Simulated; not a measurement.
Starting structure for a constructed model of the (110) surface of bcc V, a layer of Pt in place of the second plane (bottom of the slab: a bare face, its two planes held).

```yaml
crystal:
  lattice:
    - [2.59563, 0.00000, 0.00000]
    - [-0.86521, 2.44719, 0.00000]
    - [0.00000, 0.00000, 26.50000]
  atoms:
    - { symbol: V, position: [0.50000, 0.50000, 0.30391] }
    - { symbol: V, position: [0.00000, 0.00000, 0.38389] }
    - { symbol: V, position: [0.50000, 0.50000, 0.46386] }
    - { symbol: V, position: [0.00000, 0.00000, 0.54384] }
    - { symbol: Pt, position: [0.50000, 0.50000, 0.61996] }
    - { symbol: V, position: [0.00000, 0.00000, 0.69609] }
```

Calculation: PBE (plane waves to 420 eV, PAW).

Model: 6-atom slab, 10.4 Å thick at the start (thin: gaps and levels are the slab's own), 15x15x1 mesh, Fermi-Dirac 0.1 eV, dipole correction, 2 atoms held, the rest relaxed; symmetry of the start imposed; no spin, no spin-orbit, no U. Held atoms (counted from 1): 1, 2.

Q: Which atoms move most when this structure relaxes, how far, and what energy is gained?

A: the energy falls by 0.28 eV. It is one candidate, not shown to be the stable structure of the face. Moves over a fifth of the largest (Å, atoms counted from 1):

```
atom    Δx    Δy     Δz
----  ----  ----  -----
V6    0.00  0.00   0.29
Pt5   0.00  0.00   0.12
V4    0.00  0.00  -0.07
```

Path of the relaxation:

```tsv
step	E − E_final (eV)	largest force component (eV/Å)
1	0.279	1.902
2	0.008	0.181
3	0.000	0.021
4	0.000	0.010
```
